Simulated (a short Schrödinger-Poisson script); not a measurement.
Structure: symmetric double-gate stack, ZrO2 on p-type Si(111), at 300 K.

```
layer  material  thickness (nm)  Na (cm⁻³)
-----  --------  --------------  ---------
1          ZrO2             6.7          -
2            Si               5       6e15
3          ZrO2             6.7          -
```

Constants are typed, rounded textbook-type inputs, not results; the design itself was drawn at random and stands for no fabricated device. ZrO2: permittivity 25, conduction-band edge (eV) 1.45, gap (eV) 5.7, electron mass (mₑ) 0.3. Si: permittivity 11.7, conduction-band edge (eV) 0, gap (eV) 1.124, Nv at 300 K (cm⁻³) 3.1e19.

Channel valleys (confinement mass, in-plane density-of-states mass, number): Δ6 0.258, 0.358, 6. At the gates, both at one voltage, the conduction-band edge of layer 1 lies 1.93 eV − eVg above the Fermi level of the channel. Gaps are held at their typed values at every temperature. Mesh 0.03 nm at interfaces.

From a short Schrödinger-Poisson script (our own, NumPy): 1D Poisson equation in equilibrium, electrons quantum, Hartree (BenDaniel-Duke, 12 states a valley, the channel's in-plane mass for all, wave functions ending at the dielectric), parabolic valleys, classical holes, full ionisation, no traps, pinning or gate leakage.

The same stack at other levels of the model or other numerical settings:

```tsv
run	sheet density of all electrons at Vg = 1.2 V (cm⁻²)	sheet density of all electrons at Vg = 0.6 V (cm⁻²)	capacitance of both gates at Vg = 1.2 V (μF/cm²)	gate voltage at 1e11 electrons/cm² (V)	rough cost against the base
base	1.88e13	3.15e12	4.44	0.40	about 1
electrons treated as classical, Boltzmann	2.64e13	5.02e12	6.09	0.36	0.06
electrons treated as classical, Fermi-Dirac	2.47e13	4.89e12	5.55	0.36	0.2
mesh six times as coarse	1.88e13	3.15e12	4.44	0.40	0.3
one subband a valley	1.88e13	3.14e12	4.43	0.40	0.7
```

The classical rows ignore confinement, and Boltzmann statistics overrate the density once the band edge passes the Fermi level.
